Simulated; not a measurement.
**CrCl2: non-magnetic**

Take CrCl₂ in the rutile structure (space group P4_2/mnm, No. 136; a = 6.012 Å, c = 3.527 Å; ferromagnetic; a cell from a computed database, its experimental status unchecked) as the base.

Perturbation: the non-magnetic state is imposed and the cell is relaxed again.

Calculations: plane-wave PAW DFT at the PBEsol level (unnamed code 420 eV), no spin-orbit coupling. Γ-centred 9×9×14 mesh, Fermi–Dirac width 0.05 eV, for the changed cell.

The volume per atom shrinks by 4.49 Å³ to 16.76 Å³ and the lattice parameter a decreases by 0.498 Å to 5.514 Å. The c/a ratio goes up by 0.013, from 0.587 to 0.600 and the space group (of the atoms, moments ignored) is still P4_2/mnm (No. 136). The shortest interatomic distance falls by 0.1064 Å, from 2.394 Å to 2.287 Å and the energy increases by 0.37 eV/atom (to 0.01 eV only: unlike meshes or grids). The band gap is still zero.

Cost of the whole job for the changed cell (relaxation, final SCF and bands): about 4 core-minutes (a rough figure).

The magnetic state is the one reached from the starting moments; the real material's order can differ, and small cells can't hold many antiferromagnetic ones. Whether these cells are dynamically stable was not tested. No Hubbard U is applied, and correlation can decide whether such a compound is a metal. The base started in Pnnm and relaxed to P4_2/mnm at this level. Spin-polarised in the final run: base; the other runs are not. CrCl2 has a high density of states at the Fermi level and may be magnetic at this level.
